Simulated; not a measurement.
## A computed series for CsPbBr3: response to strain

Start from CsPbBr3 in the cubic perovskite structure (space group Pm-3m, No. 221; a = 6.0028 Å).

Strains are applied to the cell and any free atomic positions relax.

All numbers come from PBE (plane waves to 420 eV, PAW, no SOC).

Notes on the quantities. electron mass: degenerate bands, along [100].

| variant | electron mass | band gap | hole mass | volume per atom |
|---|---|---|---|---|
| base | 0.091, 0.84, 0.84 mₑ (at R) | 1.78 eV | 0.18 mₑ (at R) | 43.26 Å³ |
| isotropic strain −3.00 % | 0.076, 0.74, 0.74 mₑ (at R) | 1.42 eV | ___ | 39.48 Å³ |
| isotropic strain −2.40 % | 0.079, 0.76, 0.76 mₑ (at R) | ___ | 0.14 mₑ (at R) | 40.22 Å³ |
| isotropic strain −1.80 % | 0.082, 0.78, 0.78 mₑ (at R) | 1.58 eV | 0.15 mₑ (at R) | 40.97 Å³ |
| isotropic strain −1.20 % | 0.085, 0.80, 0.80 mₑ (at R) | ___ | 0.16 mₑ (at R) | 41.72 Å³ |
| isotropic strain −0.60 % | 0.088, 0.82, 0.82 mₑ (at R) | 1.72 eV | 0.17 mₑ (at R) | 42.49 Å³ |

Some entries are withheld; estimate them.


- isotropic strain −3.00 %, hole mass: 0.13 mₑ (at R)
- isotropic strain −2.40 %, band gap: 1.50 eV
- isotropic strain −1.20 %, band gap: 1.65 eV

With Pb present, leaving out spin-orbit coupling can change the band edges. Effective masses come from finite differences of ±0.01 Å⁻¹. Whether these cells are dynamically stable was not tested. Many cubic perovskites are stable only at high temperature; tilts and polar distortions were not tested. This is not the structure that CsPbBr3 has at room temperature and ambient pressure.

The program is an electronic-structure code.
